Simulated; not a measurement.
```
CELL_PARAMETERS angstrom
      8.64883     0.00000    -0.00159
      0.00001     8.64882     0.01456
     -1.73663     0.92798    37.55628
ATOMIC_POSITIONS crystal
  Si 0.82432 0.61575 0.07380
  Si 0.42861 0.79412 0.07515
  Si 0.59358 0.21142 0.07194
  Si 0.22544 0.40404 0.07181
  Si 0.00622 0.99626 0.07620
  Si 0.63894 0.76262 0.03639
  Si 0.16336 0.79707 0.05749
  Si 0.38227 0.27170 0.03285
  Si 0.04548 0.56994 0.03847
  Si 0.74611 0.00383 0.05431
  Si 0.93023 0.29334 0.14570
  Si 0.54228 0.48980 0.14772
  Si 0.72603 0.89362 0.14902
  Si 0.32772 0.09671 0.14657
  Si 0.13986 0.68726 0.14805
  Si 0.72716 0.40021 0.10780
  Si 0.33512 0.58747 0.11160
  Si 0.52042 0.99722 0.11091
  Si 0.12264 0.20247 0.10867
  Si 0.92342 0.79256 0.11545
  Si 0.84943 0.58258 0.22052
  Si 0.44681 0.78395 0.22069
  Si 0.64654 0.18358 0.22069
  Si 0.24905 0.38243 0.21990
  Si 0.04563 0.98468 0.21933
  Si 0.64042 0.68655 0.18499
  Si 0.24165 0.88912 0.18352
  Si 0.44169 0.28747 0.18353
  Si 0.04041 0.48472 0.18365
  Si 0.83762 0.09210 0.18351
  Si 0.96297 0.27615 0.29228
  Si 0.55968 0.47787 0.29350
  Si 0.76540 0.87265 0.29358
  Si 0.36117 0.07298 0.29262
  Si 0.16177 0.67564 0.29307
  Si 0.75262 0.38048 0.25700
  Si 0.35258 0.57935 0.25658
  Si 0.55743 0.97781 0.25722
  Si 0.15545 0.17833 0.25598
  Si 0.95633 0.78017 0.25634
  Si 0.87465 0.56479 0.36798
  Si 0.48064 0.76744 0.36801
  Si 0.67586 0.16727 0.36195
  Si 0.26701 0.36717 0.36560
  Si 0.08580 0.96644 0.36592
  Si 0.67022 0.67081 0.33091
  Si 0.27498 0.86703 0.32960
  Si 0.46118 0.27243 0.32857
  Si 0.06340 0.47427 0.32920
  Si 0.87760 0.07005 0.32864
  Si 0.96303 0.19554 0.43967
  Si 0.53248 0.35919 0.42113
  Si 0.84536 0.96006 0.42119
  Si 0.42123 0.11992 0.43951
  Si 0.19797 0.66516 0.44315
  Si 0.78683 0.34817 0.40236
  Si 0.37023 0.56685 0.40335
  Si 0.58316 0.97613 0.40228
  Si 0.18483 0.16249 0.40358
  Si 0.00007 0.75590 0.40376
  N  0.19701 0.56735 0.65687
  N  0.69705 0.56717 0.65695
  N  0.44717 0.81715 0.65687
  N  0.94686 0.81718 0.65699
  N  0.19707 0.06737 0.65699
  N  0.69715 0.06719 0.65692
  N  0.44740 0.31719 0.65705
  N  0.94700 0.31721 0.65686
  N  0.43555 0.57353 0.59945
  N  0.93544 0.57397 0.59979
  N  0.68564 0.82358 0.59994
  N  0.18514 0.82394 0.59915
  N  0.43555 0.07393 0.59963
  N  0.93563 0.07357 0.59958
  N  0.68558 0.32366 0.59992
  N  0.18568 0.32388 0.59917
  N  0.21956 0.55442 0.76866
  N  0.71959 0.55445 0.76875
  N  0.46959 0.80444 0.76873
  N  0.96955 0.80444 0.76870
  N  0.21960 0.05445 0.76876
  N  0.71963 0.05443 0.76871
  N  0.46961 0.30446 0.76874
  N  0.96961 0.30443 0.76871
  N  0.45852 0.56075 0.71378
  N  0.95851 0.56071 0.71381
  N  0.70850 0.81067 0.71386
  N  0.20850 0.81076 0.71372
  N  0.45853 0.06070 0.71380
  N  0.95857 0.06074 0.71380
  N  0.70861 0.31072 0.71385
  N  0.20851 0.31076 0.71375
  N  0.24246 0.54166 0.88248
  N  0.74253 0.54110 0.88311
  N  0.49229 0.79152 0.88297
  N  0.99274 0.79139 0.88264
  N  0.24275 0.04108 0.88323
  N  0.74257 0.04167 0.88264
  N  0.49300 0.29138 0.88284
  N  0.99234 0.29132 0.88274
  N  0.48112 0.54799 0.82560
  N  0.98091 0.54789 0.82563
  N  0.73106 0.79779 0.82569
  N  0.23090 0.79789 0.82543
  N  0.48109 0.04802 0.82555
  N  0.98115 0.04796 0.82561
  N  0.73114 0.29804 0.82553
  N  0.23104 0.29787 0.82566
  Ti 0.44660 0.56732 0.65797
  Ti 0.94788 0.56680 0.65806
  Ti 0.69691 0.81721 0.65811
  Ti 0.19760 0.81726 0.65787
  Ti 0.44686 0.06668 0.65803
  Ti 0.94775 0.06724 0.65801
  Ti 0.69751 0.31698 0.65814
  Ti 0.19728 0.31729 0.65790
  Ti 0.18583 0.57351 0.60467
  Ti 0.68693 0.57311 0.60466
  Ti 0.43853 0.82304 0.60457
  Ti 0.93429 0.82271 0.60484
  Ti 0.18632 0.07394 0.60487
  Ti 0.68691 0.07318 0.60458
  Ti 0.43893 0.32283 0.60494
  Ti 0.93481 0.32337 0.60453
  Ti 0.46993 0.55438 0.76979
  Ti 0.96964 0.55427 0.76979
  Ti 0.71985 0.80412 0.76984
  Ti 0.21971 0.80435 0.76974
  Ti 0.46978 0.05429 0.76978
  Ti 0.96988 0.05436 0.76979
  Ti 0.71999 0.30449 0.76975
  Ti 0.21968 0.30429 0.76985
  Ti 0.20827 0.56081 0.71268
  Ti 0.70833 0.56085 0.71272
  Ti 0.45854 0.81078 0.71267
  Ti 0.95801 0.81083 0.71275
  Ti 0.20819 0.06094 0.71271
  Ti 0.70846 0.06082 0.71271
  Ti 0.45861 0.31090 0.71276
  Ti 0.95807 0.31085 0.71268
  Ti 0.49142 0.54209 0.87788
  Ti 0.99157 0.54192 0.87794
  Ti 0.74215 0.79178 0.87806
  Ti 0.24057 0.79056 0.87754
  Ti 0.49278 0.04244 0.87772
  Ti 0.99089 0.04207 0.87789
  Ti 0.74213 0.29183 0.87765
  Ti 0.24119 0.29282 0.87805
  Ti 0.23100 0.54765 0.82443
  Ti 0.73061 0.54845 0.82457
  Ti 0.48094 0.79821 0.82456
  Ti 0.98057 0.79825 0.82447
  Ti 0.23106 0.04830 0.82465
  Ti 0.73079 0.04753 0.82445
  Ti 0.48020 0.29812 0.82451
  Ti 0.98151 0.29794 0.82450
  Cs 0.12426 0.92621 0.50712
  Cs 0.28438 0.37859 0.50607
  Cs 0.32838 0.92432 0.97570
  Cs 0.72718 0.40616 0.98694
```

The first 60 atoms are the substrate (Si), the rest the film (TiN-rs).

Method: PBE (plane waves to 420 eV, PAW). Scalar-relativistic, without spin–orbit coupling; the runs are not spin-polarised; PBE gaps are too small against experiment. Its k-point mesh 3×3×1, Fermi–Dirac width 0.05 eV.

Problem. Describe the bonding at the interfaces and give the barriers.

Solution. A periodic stack without vacuum, rock-salt TiN (0 0 1) on silicon (0 0 1), 2 Cs added to 5 surface sites at each interface (film strained to the substrate, faces as cut): substrate slab Si60, film N48Ti48Cs4, surface cells [[-3, -1], [-1, -2]] and [[0, -2], [4, 2]], film strained by +1.8 and +1.8 %, faces Si/Si and NTi/NTi as cut (like faces can put a slab off its formula).
The interface area is 74.8 Å² and the period is 37.55 Å. The gaps between the outermost planes at the two interfaces is 2.36 and 1.72 Å, the Cs–Si contacts across the interfaces within 1.22 times the sum of covalent radii comes out as 20, mean 3.82 Å and the hole barrier (PBE) comes out as 0.16 eV. The electron barrier (PBE) is 0.45 eV.
